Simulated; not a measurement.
The reference is a 16-atom supercell of BAs in the zinc blende structure (space group F-43m, No. 216) at its relaxed geometry.

```
BAs
1.0
    0.00000     4.76787     4.76787
    4.76787     0.00000     4.76787
    4.76787     4.76787     0.00000
As B
8 8
Cartesian
  3.57590   3.57590   3.57590
  5.95983   5.95983   3.57590
  5.95983   3.57590   5.95983
  8.34377   5.95983   5.95983
  3.57590   5.95983   5.95983
  5.95983   8.34377   5.95983
  5.95983   5.95983   8.34377
  8.34377   8.34377   8.34377
  0.00000   0.00000   0.00000
  2.38393   2.38393   0.00000
  2.38393   0.00000   2.38393
  4.76787   2.38393   2.38393
  0.00000   2.38393   2.38393
  2.38393   4.76787   2.38393
  2.38393   2.38393   4.76787
  4.76787   4.76787   4.76787
```

Level of theory: PBEsol, without spin-orbit coupling.

Base values:

- Pressure: 0.0 GPa

Modification: one B atom is added in an open site, starting 2.06 Å from the nearest host atom, atoms relaxed at fixed cell, starting from a slightly rattled geometry.

What does the calculation give for the pressure after the change?

The pressure goes from zero to 8.5 GPa.

What does the calculation give for the final site of the added atom after the change?

The final site of the added atom amounts to 2 B at 1.59–1.66 Å and 1 As at 1.91 Å.

How does this affect the largest displacement of a host atom from its site in the perfect cell?

The largest displacement of a host atom from its site in the perfect cell is 0.86 Å.

In so small a cell the defect repeats every few ångströms: this is an ordered compound, not a dilute defect. A case with no gap was solved on a k-mesh chosen for an insulator, which is coarse for it. Starting moments died away, wholly or in part, for B interstitial (started 2.06 Å from the nearest host atom); another magnetic solution may exist. The defect cell is spin-polarised and ends with 0.0 μB.
